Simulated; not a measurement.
**Pressure series in KNbO3**

The reference is KNbO3 (space group P4mm, No. 99; a = 3.993 Å, c = 4.223 Å).

Cell and atoms are relaxed at each pressure.

Levels (PAW): PBE (420 eV, no spin-orbit coupling); r2SCAN (500 eV, no spin-orbit coupling).

The base cell above is that of PBE; each level relaxes its own structures.

```tsv
case	volume per atom, PBE	volume per atom, r2SCAN
pressure 1.8 GPa	13.18 Å³	12.80 Å³
pressure 4.2 GPa	12.92 Å³	12.60 Å³
pressure 9 GPa	12.53 Å³	___
pressure 18 GPa	12.01 Å³	___
pressure 30 GPa	11.48 Å³	11.34 Å³
pressure 45 GPa	10.95 Å³	10.84 Å³
pressure 60 GPa	10.49 Å³	___
```

### Question
Complete the table.

### Answer

- pressure 9 GPa, volume per atom, r2SCAN: 12.28 Å³
- pressure 18 GPa, volume per atom, r2SCAN: 11.82 Å³
- pressure 60 GPa, volume per atom, r2SCAN: 10.41 Å³

PBE lies above r2SCAN in every row, by 0.08 Å³ to 0.38 Å³. They put the cases in the same order.

Load acts through the strain it causes; cell and atoms are relaxed under it. No phonon test of stability was made. Competing high-pressure phases were not computed. This is not the structure that KNbO3 has at room temperature and ambient pressure.
